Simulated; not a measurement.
## BP: response to strain

The reference is BP in the zinc blende structure (space group F-43m, No. 216; a = 4.520 Å). Axes: x, y, z lie along the cube axes.

Strains are applied to the cell and any free atomic positions relax.

Calculations: DFT with PBEsol, PAW potentials and a 420 eV plane-wave cutoff, no SOC.

Candidates:
(a) tensor shear ε_xy = +0.29 %
(b) tensor shear ε_xy = +0.86 %
(c) tensor shear ε_xy = +1.43 %

Notes on the quantities. energy relative to the base: free energy F.

Task: Order them by energy relative to the base, lowest first.

Result: (a) tensor shear ε_xy = +0.29 % (+0.2 meV/atom), (b) tensor shear ε_xy = +0.86 % (+2.0 meV/atom), (c) tensor shear ε_xy = +1.43 % (+5.5 meV/atom)

Stability against distortions was not tested.
